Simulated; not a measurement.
A 121-atom cell of Mg on the Ga site + 1 H in beta Ga2O3, charge 0, off equilibrium (a step of a relaxation). Computed with PBE, PAW (plane waves to 420 eV). 2×2×2 shifted k-points, no spin polarisation. The relaxation began from host sites, with small random moves. Other starts of this defect can end lower.

```
121
Lattice="12.455 0.000 0.002 0.000 9.250 0.000 -2.785 0.000 11.420" Properties=species:S:1:pos:R:3 pbc="T T T"
Ga     0.021    -0.013     4.524
Mg     1.471     1.606     1.872
Ga     3.303     0.012     3.904
Ga     4.875     1.553     1.247
Ga     6.239     1.546     4.543
Ga     7.778    -0.005     1.808
Ga     9.533     1.546     3.920
Ga    11.014     0.025     1.161
O     -0.972     1.539     4.244
O      1.919     0.009     0.472
O      1.377    -0.065     3.212
O      3.493     1.518     2.512
O      2.929     1.538     5.100
O      5.848    -0.014     1.482
O      5.246     0.001     4.258
O      8.117     1.541     0.634
O      7.604     1.546     3.229
O      9.675    -0.009     2.499
O      9.168     0.000     5.080
O     11.987     1.550     1.426
Ga    -1.486     0.016    10.063
Ga     0.138     1.541     7.491
Ga     1.920    -0.013     9.619
Ga     3.416     1.545     6.893
Ga     4.842     1.540    10.262
Ga     6.357     0.005     7.502
Ga     8.091     1.566     9.633
Ga     9.632    -0.002     6.869
O     -2.420     1.585     9.936
O      0.494    -0.003     6.325
O     -0.023     0.002     8.902
O      2.055     1.536     8.229
O      1.512     1.483    10.870
O      4.414     0.006     7.190
O      3.846    -0.003     9.968
O      6.708     1.547     6.341
O      6.191     1.548     8.935
O      8.278     0.004     8.195
O      7.753     0.004    10.782
O     10.645     1.532     7.183
Ga     0.016     3.093     4.551
Ga     1.532     4.601     1.794
Ga     3.284     3.082     3.927
Ga     4.807     4.626     1.188
Ga     6.233     4.626     4.539
Ga     7.780     3.089     1.807
Ga     9.519     4.623     3.933
Ga    11.030     3.093     1.169
O     -1.004     4.623     4.267
O      1.904     3.143     0.606
O      1.385     3.153     3.275
O      3.462     4.642     2.507
O      2.965     4.628     5.111
O      5.842     3.105     1.474
O      5.236     3.084     4.252
O      8.117     4.624     0.627
O      7.607     4.633     3.233
O      9.677     3.094     2.505
O      9.174     3.077     5.100
O     12.032     4.638     1.476
Ga    -1.396     3.122    10.276
Ga     0.131     4.621     7.528
Ga     1.871     3.066     9.662
Ga     3.416     4.629     6.906
Ga     4.827     4.615    10.258
Ga     6.356     3.091     7.505
Ga     8.111     4.641     9.631
Ga     9.647     3.080     6.897
O     -2.402     4.655     9.946
O      0.485     3.086     6.353
O     -0.027     3.074     8.952
O      2.048     4.627     8.218
O      1.550     4.620    10.813
O      4.410     3.084     7.199
O      3.816     3.069     9.985
O      6.703     4.629     6.336
O      6.186     4.630     8.936
O      8.271     3.093     8.198
O      7.747     3.110    10.793
O     10.646     4.624     7.190
Ga    -0.005     6.157     4.559
Ga     1.509     7.652     1.907
Ga     3.306     6.154     3.941
Ga     4.849     7.697     1.180
Ga     6.243     7.712     4.543
Ga     7.774     6.162     1.800
Ga     9.521     7.701     3.920
Ga    11.056     6.188     1.175
O     -0.992     7.700     4.244
O      1.856     6.194     0.654
O      1.372     6.159     3.257
O      3.456     7.720     2.465
O      2.965     7.711     5.082
O      5.830     6.156     1.469
O      5.245     6.173     4.244
O      8.114     7.704     0.628
O      7.604     7.700     3.229
O      9.691     6.177     2.493
O      9.170     6.167     5.101
O     12.064     7.745     1.432
Ga    -1.393     6.181    10.277
Ga     0.141     7.707     7.492
Ga     1.892     6.158     9.635
Ga     3.423     7.714     6.880
Ga     4.839     7.699    10.258
Ga     6.353     6.168     7.503
Ga     8.085     7.711     9.624
Ga     9.646     6.166     6.897
O     -2.424     7.704     9.949
O      0.484     6.160     6.350
O     -0.029     6.178     8.955
O      2.057     7.712     8.202
O      1.559     7.713    10.807
O      4.414     6.173     7.191
O      3.833     6.162     9.968
O      6.710     7.712     6.340
O      6.188     7.710     8.930
O      8.268     6.170     8.199
O      7.762     6.181    10.805
O     10.644     7.713     7.187
H      2.818     0.390     0.415
```

Which atoms (counted from 1) feel the largest forces, and how much energy is released by the end of this relaxation?


```
atom     Fx     Fy     Fz  size (eV/Å)
----  -----  -----  -----  -----------
H121   0.28  -0.21  -0.26         0.44
O10   -0.22   0.07   0.06         0.24
Ga21   0.11   0.02   0.14         0.18
Ga82   0.02   0.10  -0.06         0.12
Mg2   -0.05   0.04   0.10         0.11
```
Relaxation lowers the energy by 0.091 eV.
